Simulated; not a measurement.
A (0001) superlattice of 4 layers of CdS and 6 of CdSe (both in the wurtzite type), in-plane lattice that of CdSe; the cell holds Cd10S4Se6. The layers are 13.1 Å (CdS) and 21.5 Å (CdSe) thick, and the averaged potential energy of an electron has a slope of +1.3 MV/cm × e in CdS.

Level of theory: PBE (plane waves to 420 eV, PAW). Spin–orbit coupling is left out. Its k-point mesh 6×6×1, Fermi–Dirac width 0.01 eV.

Problem. What slope does periodicity ask of CdSe, and what drop builds up across CdS?

Solution. The potential must return over a period, so the slope in CdSe is −(+1.3) × 13.1 / 21.5 = -0.8 MV/cm × e if the steps at the two interfaces cancel; the supercell shows -0.8. The drop across CdS is 0.17 eV.
